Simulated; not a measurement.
The reference is AgI in the rock salt structure (space group Fm-3m, No. 225; a = 6.031 Å; a model cell, its experimental status unchecked).

The change: a hydrostatic pressure of 5 GPa.

Levels (PAW): PBE-D3(BJ) (420 eV, no spin-orbit coupling); HSE06 (420 eV, scalar-relativistic without spin-orbit coupling); PBE+SOC (420 eV, noncollinear with spin-orbit coupling).

One geometry, relaxed with PBE-D3(BJ), under each level:

```json
[
 {"level": "PBE-D3(BJ)", "band gap": "0.29 eV", "lowest conduction level above the VBM at special points": "X 0.29 eV; Γ 1.20 eV; K 1.90 eV"},
 {"level": "HSE06", "band gap": "1.37 eV", "lowest conduction level above the VBM at special points": "X 1.37 eV; Γ 2.39 eV; K 2.99 eV"},
 {"level": "PBE+SOC", "band gap": "zero", "lowest conduction level above the VBM at special points": "–"}
]
```

Single points use the geometry relaxed with PBE-D3(BJ). The hybrid gap comes from the SCF mesh plus the semilocal run's edge points and a few special points and is an upper bound. Differences between runs with and without spin-orbit coupling are approximate. With I present, leaving out spin-orbit coupling can change the band edges. Load acts through the strain it causes; cell and atoms are relaxed under it. No phonon test of stability was made. Competing high-pressure phases were not computed. The base started in Pnma and relaxed to Fm-3m at this level. Gaps under 0.05 eV, about the width of the smearing, are given as zero. This is not the structure that AgI has at room temperature and ambient pressure. The zero or small gap of AgI under pressure 5 GPa can change with the level of theory.
